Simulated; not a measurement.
# PbTe: pressure series

The reference is PbTe in the rock salt structure (space group Fm-3m, No. 225; a = 6.442 Å).

Cell and atoms are relaxed at each pressure.

Computed with plane-wave PAW DFT at the PBEsol level (unnamed code 420 eV), no spin-orbit coupling, earlier PAW set.

```csv
change,lattice parameter a,electron mass,band gap,hole mass
base,6.442 Å,"0.26 mₑ along k, 0.098 mₑ across (at L)",0.65 eV,"0.38 mₑ along k, 0.073 mₑ across (at L)"
pressure −2 GPa,6.551 Å,___,0.75 eV,"0.45 mₑ along k, 0.088 mₑ across (at L)"
pressure −1 GPa,___,"0.27 mₑ along k, 0.099 mₑ across (at L)",0.70 eV,"0.42 mₑ along k, 0.080 mₑ across (at L)"
pressure 0.3 GPa,6.429 Å,"0.26 mₑ along k, 0.098 mₑ across (at L)",0.64 eV,"0.37 mₑ along k, 0.071 mₑ across (at L)"
pressure 0.7 GPa,6.411 Å,"0.25 mₑ along k, 0.097 mₑ across (at L)",0.62 eV,"0.36 mₑ along k, 0.069 mₑ across (at L)"
pressure 1.5 GPa,6.377 Å,"0.24 mₑ along k, 0.097 mₑ across (at L)",0.58 eV,"0.34 mₑ along k, 0.065 mₑ across (at L)"
pressure 3 GPa,6.318 Å,"0.22 mₑ along k, 0.096 mₑ across (at L)",0.51 eV,"0.30 mₑ along k, 0.057 mₑ across (at L)"
pressure 5 GPa,6.251 Å,"0.19 mₑ along k, 0.094 mₑ across (at L)",0.43 eV,"0.25 mₑ along k, 0.049 mₑ across (at L)"
pressure 7.5 GPa,6.178 Å,"0.16 mₑ along k, 0.093 mₑ across (at L)",0.33 eV,"0.19 mₑ along k, 0.040 mₑ across (at L)"
pressure 10 GPa,6.115 Å,"0.12 mₑ along k, 0.093 mₑ across (at L)",0.23 eV,"0.14 mₑ along k, 0.033 mₑ across (at L)"
```

Task: What belongs in the blanks?

Result: 
- pressure −2 GPa, electron mass: 0.29 mₑ along k, 0.10 mₑ across (at L)
- pressure −1 GPa, lattice parameter a: 6.494 Å

Spin-orbit coupling, missing from these scalar runs, strongly narrows the gap of PbTe at L and changes the masses there, so the gaps listed are much too large. Load acts through the strain it causes; cell and atoms are relaxed under it. Effective masses come from finite differences of ±0.01 Å⁻¹. Along k means along the line from Γ to the band edge. Whether these cells are dynamically stable was not tested. No other phases were tried under pressure. That the gap stays open up to 10 GPa holds only without spin-orbit coupling and isn't a prediction for the real material.
